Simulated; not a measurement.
Band structure of a (001) slab of TiPt3 (cut from a parent of space group no. 221; 8 atoms in the cell).

```xyz
8
Lattice="3.9245 0.0000 0.0000 0.0000 3.9245 0.0000 0.0000 0.0000 21.8868" Properties=species:S:1:pos:R:3 pbc="T T T"
Ti     0.0025     0.0310     9.9645
Ti    -0.0290    -0.0134    13.8751
Pt     1.9330     1.9436     9.9801
Pt    -0.0076     1.9177     8.0178
Pt     1.9995     0.0167     7.9786
Pt     1.9780     1.9644    13.8726
Pt     0.0243     1.9719    11.9513
Pt     1.9483     0.0172    11.9074
```

Computed with PBE, PAW files (plane waves).

Settings: basis.ecutwfc = 30.9 Ry; kpoints.mp_grid.grid = 7 7 1; hamiltonian.xc = pbe; hamiltonian.pseudopotentials = {kind: paw} (the program's default PAW files); scf.occupations.method = methfessel_paxton; scf.occupations.width = 0.0073 Ry; kpoints.band_path.path = [[0.5, 0.5, 0.0], [0.0, 0.0, 0.0], [0.0, 0.5, 0.0], [0.5, 0.5, 0.0]]; kpoints.band_path.npoints = 16.

The starting cell comes from a database of computed structures (which also holds hypothetical and non-ambient phases and stackings), without a prior relaxation at this level. The slab is cut from that crystal, and its faces are unrelaxed. Its atoms were displaced at random. Spin-orbit coupling is off. Spin polarisation is off. The two faces of this cut differ, and no dipole correction was used.

Levels in eV from the Fermi level, bands 63 to 70:
| point | 63 | 64 | 65 | 66 | 67 | 68 | 69 | 70 |
|---|---|---|---|---|---|---|---|---|
| M | -0.88 | -0.43 | -0.15 | 0.19 | 0.72 | 0.73 | 1.09 | 1.10 |
| Γ | -0.16 | 0.01 | 0.26 | 0.65 | 0.66 | 0.91 | 1.08 | 1.38 |
| X | -1.50 | -1.35 | -1.08 | -0.53 | -0.35 | 0.47 | 0.60 | 0.67 |

Bands cross the Fermi level along this path, so the cell is metallic at this level.

Keys are those of the program.
